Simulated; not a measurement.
A periodic model of amorphous Ta18O49 on bcc Ta (110): Atoms 1 to 48 are the crystal's; the lateral cell is the crystal's, and c was relaxed. No test for moments was run.

```yaml
crystal:
  lattice:
    - [9.95709, 0.00000, 0.00000]
    - [0.00000, 9.38764, 0.00000]
    - [0.00000, 0.00000, 19.68974]
  atoms:
    - { symbol: Ta, position: [0.17802, 0.96981, 0.00704] }
    - { symbol: Ta, position: [0.00571, 0.22196, 0.97922] }
    - { symbol: Ta, position: [0.18718, 0.49197, 0.00910] }
    - { symbol: Ta, position: [0.99854, 0.74375, 0.01884] }
    - { symbol: Ta, position: [0.50784, 0.97906, 0.01722] }
    - { symbol: Ta, position: [0.33336, 0.22652, 0.01609] }
    - { symbol: Ta, position: [0.50000, 0.47581, 0.01715] }
    - { symbol: Ta, position: [0.34962, 0.72845, 0.01972] }
    - { symbol: Ta, position: [0.82362, 0.98055, 0.01190] }
    - { symbol: Ta, position: [0.67109, 0.23999, 0.01046] }
    - { symbol: Ta, position: [0.84854, 0.48783, 0.00383] }
    - { symbol: Ta, position: [0.67670, 0.72059, 0.01080] }
    - { symbol: Ta, position: [0.00577, 0.97928, 0.12730] }
    - { symbol: Ta, position: [0.16845, 0.23093, 0.12831] }
    - { symbol: Ta, position: [0.00746, 0.48328, 0.12837] }
    - { symbol: Ta, position: [0.17144, 0.72995, 0.13391] }
    - { symbol: Ta, position: [0.33677, 0.98202, 0.13186] }
    - { symbol: Ta, position: [0.50824, 0.22926, 0.13115] }
    - { symbol: Ta, position: [0.33911, 0.47877, 0.13420] }
    - { symbol: Ta, position: [0.50979, 0.73000, 0.13657] }
    - { symbol: Ta, position: [0.67406, 0.98252, 0.13409] }
    - { symbol: Ta, position: [0.84237, 0.23339, 0.12348] }
    - { symbol: Ta, position: [0.67645, 0.48003, 0.12895] }
    - { symbol: Ta, position: [0.83773, 0.72962, 0.13409] }
    - { symbol: Ta, position: [0.16836, 0.97640, 0.24749] }
    - { symbol: Ta, position: [0.00033, 0.23002, 0.24166] }
    - { symbol: Ta, position: [0.17185, 0.48093, 0.25154] }
    - { symbol: Ta, position: [0.00109, 0.72715, 0.25211] }
    - { symbol: Ta, position: [0.50055, 0.97765, 0.25397] }
    - { symbol: Ta, position: [0.34089, 0.22756, 0.24811] }
    - { symbol: Ta, position: [0.50633, 0.48070, 0.25075] }
    - { symbol: Ta, position: [0.33685, 0.72893, 0.25548] }
    - { symbol: Ta, position: [0.83794, 0.97815, 0.24820] }
    - { symbol: Ta, position: [0.67370, 0.23039, 0.24696] }
    - { symbol: Ta, position: [0.83824, 0.47940, 0.24583] }
    - { symbol: Ta, position: [0.67245, 0.72909, 0.25301] }
    - { symbol: Ta, position: [0.99796, 0.98081, 0.36650] }
    - { symbol: Ta, position: [0.16215, 0.22800, 0.35630] }
    - { symbol: Ta, position: [0.99611, 0.47542, 0.37210] }
    - { symbol: Ta, position: [0.15893, 0.71427, 0.37534] }
    - { symbol: Ta, position: [0.31335, 0.97250, 0.37369] }
    - { symbol: Ta, position: [0.51125, 0.21507, 0.36750] }
    - { symbol: Ta, position: [0.34856, 0.47497, 0.37351] }
    - { symbol: Ta, position: [0.50112, 0.73844, 0.37948] }
    - { symbol: Ta, position: [0.67290, 0.97903, 0.37023] }
    - { symbol: Ta, position: [0.83565, 0.22454, 0.37059] }
    - { symbol: Ta, position: [0.67542, 0.46984, 0.36340] }
    - { symbol: Ta, position: [0.83104, 0.73202, 0.37506] }
    - { symbol: Ta, position: [0.96381, 0.94421, 0.88319] }
    - { symbol: Ta, position: [0.50225, 0.12099, 0.84740] }
    - { symbol: Ta, position: [0.04478, 0.23955, 0.48628] }
    - { symbol: Ta, position: [0.06087, 0.60743, 0.88510] }
    - { symbol: Ta, position: [0.53903, 0.55742, 0.50145] }
    - { symbol: Ta, position: [0.75345, 0.61391, 0.82593] }
    - { symbol: Ta, position: [0.82863, 0.69980, 0.60926] }
    - { symbol: Ta, position: [0.59336, 0.11770, 0.62624] }
    - { symbol: Ta, position: [0.08152, 0.14092, 0.77276] }
    - { symbol: Ta, position: [0.41221, 0.75053, 0.87320] }
    - { symbol: Ta, position: [0.82231, 0.29831, 0.82827] }
    - { symbol: Ta, position: [0.79387, 0.02577, 0.50161] }
    - { symbol: Ta, position: [0.21148, 0.51099, 0.49784] }
    - { symbol: Ta, position: [0.75469, 0.88663, 0.73702] }
    - { symbol: Ta, position: [0.07345, 0.89888, 0.49214] }
    - { symbol: Ta, position: [0.46684, 0.96073, 0.49436] }
    - { symbol: Ta, position: [0.30357, 0.44513, 0.78205] }
    - { symbol: Ta, position: [0.30347, 0.25406, 0.63086] }
    - { symbol: O, position: [0.97020, 0.16581, 0.87011] }
    - { symbol: O, position: [0.91400, 0.24125, 0.74778] }
    - { symbol: O, position: [0.17373, 0.29606, 0.80647] }
    - { symbol: O, position: [0.60992, 0.01224, 0.70928] }
    - { symbol: O, position: [0.28684, 0.42495, 0.68895] }
    - { symbol: O, position: [0.50490, 0.15442, 0.94228] }
    - { symbol: O, position: [0.49660, 0.28088, 0.65603] }
    - { symbol: O, position: [0.66529, 0.90772, 0.95280] }
    - { symbol: O, position: [0.37864, 0.51008, 0.55347] }
    - { symbol: O, position: [0.68546, 0.14133, 0.83029] }
    - { symbol: O, position: [0.40936, 0.09847, 0.57981] }
    - { symbol: O, position: [0.85120, 0.22895, 0.47400] }
    - { symbol: O, position: [0.47833, 0.75337, 0.49009] }
    - { symbol: O, position: [0.43076, 0.93954, 0.82655] }
    - { symbol: O, position: [0.53233, 0.38777, 0.43980] }
    - { symbol: O, position: [0.26155, 0.64274, 0.91812] }
    - { symbol: O, position: [0.91788, 0.74143, 0.84918] }
    - { symbol: O, position: [0.74489, 0.59752, 0.92149] }
    - { symbol: O, position: [0.23341, 0.33394, 0.44020] }
    - { symbol: O, position: [0.42631, 0.60247, 0.80641] }
    - { symbol: O, position: [0.42702, 0.28194, 0.80837] }
    - { symbol: O, position: [0.16535, 0.57741, 0.80229] }
    - { symbol: O, position: [0.14431, 0.69942, 0.48510] }
    - { symbol: O, position: [0.18080, 0.31437, 0.56306] }
    - { symbol: O, position: [0.19284, 0.15627, 0.94859] }
    - { symbol: O, position: [0.35285, 0.89842, 0.94975] }
    - { symbol: O, position: [0.39853, 0.12568, 0.43887] }
    - { symbol: O, position: [0.65350, 0.78959, 0.81386] }
    - { symbol: O, position: [0.01444, 0.45155, 0.47652] }
    - { symbol: O, position: [0.26934, 0.93465, 0.48745] }
    - { symbol: O, position: [0.01723, 0.06956, 0.54484] }
    - { symbol: O, position: [0.74453, 0.18034, 0.58454] }
    - { symbol: O, position: [0.13633, 0.98600, 0.82566] }
    - { symbol: O, position: [0.68007, 0.42913, 0.80339] }
    - { symbol: O, position: [0.97935, 0.60553, 0.61131] }
    - { symbol: O, position: [0.83353, 0.89674, 0.65053] }
    - { symbol: O, position: [0.62454, 0.95403, 0.55753] }
    - { symbol: O, position: [0.68000, 0.59095, 0.56950] }
    - { symbol: O, position: [0.89626, 0.97409, 0.78297] }
    - { symbol: O, position: [0.77602, 0.67917, 0.71432] }
    - { symbol: O, position: [0.80421, 0.31090, 0.93487] }
    - { symbol: O, position: [0.68506, 0.63511, 0.43439] }
    - { symbol: O, position: [0.09175, 0.82053, 0.92987] }
    - { symbol: O, position: [0.34886, 0.40153, 0.95515] }
    - { symbol: O, position: [0.91878, 0.48448, 0.82982] }
    - { symbol: O, position: [0.88048, 0.82811, 0.52682] }
    - { symbol: O, position: [0.50820, 0.66183, 0.94790] }
    - { symbol: O, position: [0.05233, 0.42216, 0.93363] }
    - { symbol: O, position: [0.19845, 0.14012, 0.68970] }
```

Calculation: PBE, scalar-relativistic without spin-orbit coupling (plane waves to 420 eV, PAW).

The film was packed at random, melted and quenched on the CHGNet potential while the crystal's atoms were held, annealed with the faces free, and all was then relaxed with DFT. O atoms were pushed apart under 1.9 Å during the dynamics, to hinder bonds among them. The hot cell started wider than the set density and was brought back towards it in steps. It is the lowest in DFT energy of 8 quenches. It is a model cell: composition and starting density were chosen by hand. No dispersion term was used.

Cut-offs for bonds: Ta-Ta 3.12 Å, Ta-O 2.60 Å, O-O 1.58 Å. Two cations that share two anions don't count as bonded, nor two that share one unless they lie closer than Ta-Ta 3.04 Å.

Which bonds join crystal and film, and how many per nm² of interface (two interfaces a cell)?

Ta-O: 46 (24.6 per nm²), Ta-Ta: 7 (3.7 per nm²).

Give the coordination and bond lengths of the film's atoms.


The mean coordination of Ta by anions is 5.11 (2 with 4, 12 with 5, 4 with 6); 7 close contacts or bonds to cations besides, the mean coordination of O is 2.82 (1 with 1, 18 with 2, 19 with 3, 11 with 4) and the mean Ta-O bond is 2.018 Å (spread 0.122 Å). The mean Ta-Ta close contact is 2.876 Å (spread 0.100 Å). The bond angle at Ta comes out as mean 103.3°, spread 27.6° and the bond angle at O is mean 109.9°, spread 25.4°.
